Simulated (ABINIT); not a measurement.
**Short convergence ladders for ZnTe (R3m, 2 atoms in the cell)**

```yaml
crystal:
  lattice:
    - [0.00000, 3.04085, 3.04085]
    - [3.04085, 0.00000, 3.04085]
    - [3.04085, 3.04085, 0.00000]
  atoms:
    - { symbol: Zn, position: [0.00475, 0.00475, 0.00475] }
    - { symbol: Te, position: [0.25000, 0.25000, 0.25000] }
```

Base method: PBE, PAW (JTH v2.0 PBE PAW) (plane waves; ABINIT).

Base settings: pseudos = [Zn.GGA_PBE-JTH.xml, Te.GGA_PBE-JTH.xml]; ecut = 30 Ha; pawecutdg = 60 Ha; pawxcdev = 0; ixc = 11; occopt = 3; tsmear = 0.00183747 Ha; ngkpt = 3 3 3; nshiftk = 1; shiftk = 0 0 0.

**The width of Fermi-Dirac smearing**

The mesh stays at the base's, so the ladder's end is converged at best in this setting alone.

Only quantities that move along the ladder and can be compared are tabulated; the gap is left out on so coarse a mesh.

```tsv
tsmear	free energy less the last step's (meV/atom)	pressure (GPa)	largest difference of a force vector from the last step's (eV/Å)
0.0367493 Ha	-473.57	6.49	0.042
0.0183747 Ha	-57.14	4.53	0.018
0.00734986 Ha	-1.26	3.90	0.002
0.00367493 Ha	-0.02	3.84	0.000
0.00073499 Ha	0.00	3.83	0.000
```

Widest tsmear that holds the pressure within 0.2 GPa of the last step, with all finer ones: 0.00734986 Ha; the step before is off by 0.69 GPa.

Widest tsmear that holds the forces within 0.01 eV/Å of the last step, with all finer ones: 0.00734986 Ha; the step before is off by 0.018 eV/Å.

Widest tsmear that holds the free energy within 5 meV/atom of the last step, with all finer ones: 0.00734986 Ha; the step before is off by 57 meV/atom.

**The setting tolerance**

The mesh stays at the base's, so the ladder's end is converged at best in this setting alone.

Only quantities that move along the ladder and can be compared are tabulated; the gap is left out on so coarse a mesh.

| toldfe | pressure (GPa) | largest difference of a force vector from the last step's (eV/Å) |
|---|---|---|
| 0.0001 Ha | 4.70 | 0.010 |
| 1e-05 Ha | 3.86 | 0.001 |
| 1e-06 Ha | 3.79 | 0.000 |
| 1e-07 Ha | 3.81 | 0.000 |
| 1e-08 Ha | 3.82 | 0.000 |
| 1e-09 Ha | 3.83 | 0.000 |
| 1e-10 Ha | 3.83 | 0.000 |

Coarsest toldfe that holds the pressure within 0.1 GPa of the last step, with all finer ones: 1e-05 Ha; the step before is off by 0.87 GPa.

Coarsest toldfe that holds the forces within 0.005 eV/Å of the last step, with all finer ones: 1e-05 Ha; the step before is off by 0.010 eV/Å.

On the base run: the starting cell has typed, rounded lattice constants, without a prior relaxation at this level. Its lattice was rescaled by up to half a per cent. One atom was moved a little off its site on purpose. In the base run, with a pressure of about 4 GPa the cell is away from its equilibrium volume at this level.

Left out of this page: 5 runs of the series outside the window shown, repeating another row's setting, or not comparable.
